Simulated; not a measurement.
**O on the 1x1 (111) surface of fcc Au (the real clean face reconstructs), one in a 2x2 cell, started at the site 'bridge Au-Au (span 2.9 Å)'**

These are PBE (plane waves to 420 eV, PAW) values and carry that method's errors.

Set-up: 17 atoms, 7.2 Å thick at the start under the adsorbate (thin: gaps and levels are the slab's own); mesh 6x6x1; 0.1 eV smearing; dipole correction on; 8 atoms held, the rest relaxed; symmetry of the start imposed; spin-polarised, no spin-orbit, no U, no dispersion correction. The starting moment vanished. At the end it is bonded to 3 Au. In PBE it is, or lies within 0.03 eV of, the lowest of the starts that converged.

- adsorption energy against ½ O2(g) = -0.74 kcal/mol
- work function of the top face = 5.73 eV
- change of the work function = 0.61 eV
- change of the step from the bottom to the top vacuum level, against the clean slab = 0.53 eV
- energy released by relaxation = 0.59 eV
- height of the binding atom over the mean of the host atoms within 0.3 Å of the top one = 1.168 Å
- magnetic moment of the cell = 0.00 μB
- nearest host atoms of the binding atom = Au at 2.11 Å, Au at 2.11 Å, Au at 2.11 Å
- largest move of a host atom = 0.17 Å
- note = the adsorbate left its starting site by 0.8 Å
- cost = about 70 core-minutes (a rough figure)

A negative adsorption energy means that the adsorbate is more stable on the surface than in its reference.
